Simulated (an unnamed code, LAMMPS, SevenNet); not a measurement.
How well does each level of theory give the bulk modulus of fluorite ZrO2 (high-temperature phase)?

Reference value: 248 GPa (measured, room temperature, yttria-stabilised, extrapolated to 0 % yttrium; as tabulated in Shin et al. (2018), arXiv:1708.09424).

Task: What do ionic model pedone2006, SevenNet-l3i5, LDA, PBE, PBEsol, r²SCAN, PBE0, r²SCAN0, Hartree–Fock give, and how far is each from the reference?

Result: 
| level (code) | value (GPa) | cell (Å³/atom) | difference (%) |
|---|---|---|---|
| ionic model pedone2006 (rigid ions, LAMMPS) | 303 | 11.01 | +22 |
| SevenNet-l3i5 | 233 | 11.38 | -6.0 |
| LDA (unnamed code) | 271 | 10.58 | +9.3 |
| PBE (unnamed code) | 236 | 11.16 | -4.8 |
| PBEsol (unnamed code) | 254 | 10.82 | +2.4 |
| r²SCAN (unnamed code) | 257 | 10.98 | +3.6 |
| PBE0 (unnamed code) | 263 | 10.86 | +6.0 |
| r²SCAN0 (unnamed code) | 275 | 10.80 | +10.9 |
| Hartree–Fock (unnamed code) | 280 | 11.07 | +12.9 |

The reference is not for a static lattice or low temperature, so close values are not ranked against it.

The measured value isn't corrected to a static lattice, so vibrations enter the comparison. A static lattice is as a rule stiffer than a warm one, by over a tenth in soft solids.  LDA, PBE, PBEsol, r²SCAN, PBE0, r²SCAN0, Hartree–Fock: symmetry holds this phase in the static calculation, where it need not be a minimum. Each level is taken at its own relaxed cell. Cutoffs and k meshes differ between the levels. The unnamed code's density-functional and Hartree–Fock values are scalar-relativistic unless marked +SOC, with PAW data made under PBE.

Empirical potentials (ionic model pedone2006) are fitted to chosen data: where that held the value shown, agreement is built in, and what lay outside the fit can be far off. Machine-learned potentials (SevenNet-l3i5) are trained on DFT data: a solid inside that data is no test of them.

Differences are worked out from the printed values.

The unnamed code is a first-principles code.
